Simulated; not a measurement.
# Ag3SI: response to strain

The parent structure is Ag$_{3}$SI in the anti-perovskite structure (space group Pm-3m, No. 221; a = 4.8687 Å). Axes: x, y, z lie along the cube axes.

Strains are applied to the cell and any free atomic positions relax; under biaxial strain the out-of-plane vector relaxes too.

Method: PBEsol (PAW, no spin-orbit coupling).

Notes on the quantities. pressure: mean of the normal stresses, compression positive.

```json
[
 {"change": "base", "band gap": "0.71 eV", "electron mass": "0.22 mₑ (at Γ)", "pressure": "0.00 GPa", "smallest direct gap": "0.88 eV"},
 {"change": "biaxial strain +2.10 %, plane normal [001], relaxed out of plane", "band gap": "0.63 eV", "electron mass": "0.20 mₑ out of plane, 0.22 mₑ in plane (at Γ)", "pressure": "-1.24 GPa", "smallest direct gap": "0.85 eV"},
 {"change": "biaxial strain −1.87 %, plane normal [111], relaxed out of plane", "band gap": "[?]", "electron mass": "0.22 mₑ (at Γ)", "pressure": "[?]", "smallest direct gap": "[?]"},
 {"change": "isotropic strain −3.59 %", "band gap": "0.68 eV", "electron mass": "–", "pressure": "8.62 GPa", "smallest direct gap": "–"},
 {"change": "uniaxial strain ε_zz = +6.00 %", "band gap": "0.53 eV", "electron mass": "0.22 mₑ along z, 0.20 mₑ across (at Γ)", "pressure": "-2.73 GPa", "smallest direct gap": "0.87 eV"}
]
```

Complete the table.


- biaxial strain −1.87 %, plane normal [111], relaxed out of plane, band gap: 0.67 eV
- biaxial strain −1.87 %, plane normal [111], relaxed out of plane, pressure: 0.11 GPa
- biaxial strain −1.87 %, plane normal [111], relaxed out of plane, smallest direct gap: 0.82 eV

Spin-orbit coupling, missing from the scalar runs, can matter with I. Effective masses come from finite differences of ±0.01 Å⁻¹. No phonon test of stability was made.
